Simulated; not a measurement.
In a bare Al wire along [110], 7 atoms a period, spin-degenerate bands cross the Fermi level 6 times between Γ and the zone edge.

Computed with PBE (plane waves to 420 eV, PAW). Mesh 1×1×22. No spin polarisation. Periodic along z alone, with about 11 Å of vacuum beside it. An idealised model, cut from the bulk lattice. Only distortions within the start's symmetry and period were free.

### Question
What are the conductance and the two-terminal resistance of a perfect, endless piece?

### Answer
Each crossing on the half of the zone with k > 0 has a partner at −k, so it gives one mode in each direction. Counting spin there are 12 modes, each carrying e²/h = 38.74 μS. G = 12 × 38.74 = 464.9 μS and R = 1/G = 2.15 kΩ, whatever the length. Scattering by phonons, roughness and contacts can only raise R. The count itself is delicate: near the zone edge one band lies within about 5 meV of the Fermi level, well inside the smearing of 0.05 eV, so one of the six crossings could vanish with a slightly different Fermi level.
